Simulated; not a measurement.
## Si on the 1x1 (0001) surface of hcp Ti, one in a 2x2 cell, started at the site 'hollow Ti-Ti-Ti'

Level of theory: PBE (plane waves to 420 eV, PAW).

Slab: 17 atoms, 6.8 Å thick at the start under the adsorbate (thin: gaps and levels are the slab's own); k 6x6x1, smearing 0.1 eV, dipole-corrected; 8 atoms held, the rest relaxed; start symmetry kept, larger cells not searched; no spin, no spin-orbit, no U, no dispersion correction. At the end it is bonded to 3 Ti. In PBE this state lies 0.23 eV over the lowest of the starts that converged ('hollow Ti-Ti-Ti over Ti at depth 2.2 Å').

* **adsorption energy against bulk silicon, per atom (not a free atom)**: -0.32 eV
* **work function of the top face**: 4.96 eV
* **change of the work function**: 0.56 eV
* **change of the step from the bottom to the top vacuum level, against the clean slab**: 0.58 eV
* **energy released by relaxation**: 0.45 eV
* **height of the binding atom over the mean of the host atoms within 0.3 Å of the top one**: 1.825 Å
* **nearest host atoms of the binding atom**: Ti at 2.52 Å, Ti at 2.52 Å, Ti at 2.52 Å
* **largest move of a host atom**: 0.22 Å
* **cost**: around 2.6 core-minutes (rough)

A negative adsorption energy means that the adsorbate is more stable on the surface than in its reference.
